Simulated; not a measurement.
Take ZnO in the wurtzite structure (space group P6_3mc, No. 186; a = 3.280 Å, c = 5.293 Å) as the base. Axes: x lies along a and z along c of the hexagonal cell.

(Cell as relaxed with PBE.)

Levels (PAW): PBE (420 eV, scalar-relativistic without spin-orbit coupling); r2SCAN (500 eV, scalar-relativistic without spin-orbit coupling).

Each level relaxes its own structure.

```csv
base,PBE,r2SCAN
volume per atom,12.33 Å³,11.81 Å³
lattice parameter a,6.198 bohr,6.114 bohr
band gap,0.74 eV,1.24 eV
```

The change: the cell is stretched by 0.73 % along y with no lateral relaxation; the atoms relax in the strained cell.

```json
[
 {"quantity": "valence-band top at Γ (three highest levels, from the VBM)", "PBE": "0.00, -0.02, -0.08 eV", "r2SCAN": "0.00, -0.02, -0.10 eV"},
 {"quantity": "band gap", "PBE": "0.73 eV", "r2SCAN": "1.22 eV"},
 {"quantity": "stress (xx, yy, zz, yz, xz, xy; compression positive)", "PBE": "(-0.77, -1.37, -0.65, 0.00, 0.00, 0.00) GPa", "r2SCAN": "(-0.92, -1.52, -0.81, 0.00, 0.00, 0.00) GPa"},
 {"quantity": "electron mass", "PBE": "0.13 mₑ (at Γ)", "r2SCAN": "0.19 mₑ (at Γ)"}
]
```

PBE's band gap lies 0.49 eV below r2SCAN's. Neither level is exact; r2SCAN is the comparison here, not a measurement.

Masses are band curvatures over ±0.01 Å⁻¹ around the edge. No phonon test of stability was made.
